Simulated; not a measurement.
Consider the following.

End structure of H2O on the (111) surface of silicon (2x1 π-bonded chains, buckling started the other way; a constructed slab, bottom: 2 H on 2 bottom sites), one in a cell of 52 Å², started at the site 'bridge Si-Si (span 5.9 Å)':

```
CELL_PARAMETERS angstrom
      7.73575     0.00000     0.00000
      0.00000     6.69935     0.00000
      0.00000     0.00000    31.00000
ATOMIC_POSITIONS crystal
  Si 0.00000 0.00000 0.35909
  Si 0.50000 0.00000 0.35909
  Si 0.25000 0.50000 0.35909
  Si 0.75000 0.50000 0.35909
  Si 0.00000 0.33333 0.38456
  Si 0.50000 0.33333 0.38456
  Si 0.25000 0.83333 0.38456
  Si 0.75000 0.83333 0.38456
  Si 0.00000 0.33718 0.46036
  Si 0.50000 0.33718 0.46036
  Si 0.25000 0.82915 0.46124
  Si 0.75000 0.82915 0.46124
  Si 0.25000 0.16598 0.48307
  Si 0.75000 0.16598 0.48307
  Si 0.00000 0.66697 0.48922
  Si 0.50000 0.66697 0.48922
  Si 0.24989 0.16529 0.55796
  Si 0.75015 0.16436 0.55784
  Si 0.00036 0.66474 0.56753
  Si 0.49930 0.66439 0.56744
  Si 0.00007 0.01147 0.58645
  Si 0.50002 0.01120 0.58612
  Si 0.24979 0.48605 0.59082
  Si 0.74982 0.48608 0.59003
  Si 0.99961 0.12820 0.65920
  Si 0.50010 0.12632 0.65888
  Si 0.25028 0.33226 0.66268
  Si 0.74941 0.33395 0.66140
  Si 0.99976 0.83169 0.70178
  Si 0.49946 0.83225 0.70254
  Si 0.24989 0.66357 0.68371
  Si 0.74994 0.66334 0.68463
  H  0.00000 0.00048 0.31059
  H  0.50000 0.00048 0.31059
  H  0.25000 0.49986 0.31055
  H  0.75000 0.49986 0.31055
  O  0.26697 0.19962 0.76331
  H  0.34198 0.29443 0.77783
  H  0.33643 0.07819 0.76137
```

Model: 39-atom slab, 12.2 Å thick at the start with caps and adatoms under the adsorbate (thin: gaps and levels are the slab's own), 2x3x1 mesh, Fermi-Dirac 0.01 eV, dipole correction, single point; no symmetry held, on the structure that PBE left; no spin, no spin-orbit, no U, no dispersion correction. At the end no host atom lies within bonding distance. In PBE it is, or lies within 0.03 eV of, the lowest of the starts that converged; the order may differ at this level.

A negative adsorption energy means that the adsorbate is more stable on the surface than in its reference.

Q: What adsorption energy against H2O(g) at the same level does the program with HSE06, at the PBE geometry give?

A: -0.12 eV

Q: Estimate the change of the step from the bottom to the top vacuum level, against the clean slab that HSE06, at the PBE geometry returns for this input.

A: -0.28 eV
